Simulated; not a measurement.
Start from CsPbBr$_{3}$ (space group R3m, No. 160; a = 8.261 Å, c = 10.338 Å (hexagonal axes); a hypothetical phase, not in the database extracts checked). Axes: x lies along a and z along c of the hexagonal cell.

The change: uniaxial strain ε_zz = +1.81 %, all other strain components held at zero, atoms relaxed at fixed cell.

Levels (PAW): PBEsol (420 eV, spin-orbit coupling left out); PBEsol+SOC (420 eV, with spin-orbit coupling).

The geometry is relaxed with PBEsol.

- PBEsol gap character: direct at T
- PBEsol pressure: -0.32 GPa
- PBEsol lowest conduction level above the VBM at special points: T 1.58 eV; H₂ 1.59 eV; H₀ 1.59 eV; F 2.12 eV

Question: How does going to PBEsol+SOC change the gap character, pressure and lowest conduction level above the VBM at special points?

Answer: The gap character goes from direct at T to direct at H₀; the pressure falls (becomes more negative) by 0.09 GPa, from -0.32 GPa to -0.41 GPa; the lowest conduction level above the VBM at special points changes from T 1.58 eV; H₂ 1.59 eV; H₀ 1.59 eV; F 2.12 eV to T 0.45 eV; H₂ 0.42 eV; H₀ 0.42 eV; F 1.34 eV.

Single points use the geometry relaxed with PBEsol. The spin-orbit shifts are approximate. H₀ lies close to T, so the band edges move only a short way in k; in a polar cell like this one, spin-orbit coupling can split the bands and push their edges off T, and the exact edges may lie near H₀ rather than at it. Spin-orbit coupling, missing from the scalar runs, can matter with Pb. No phonon test of stability was made.
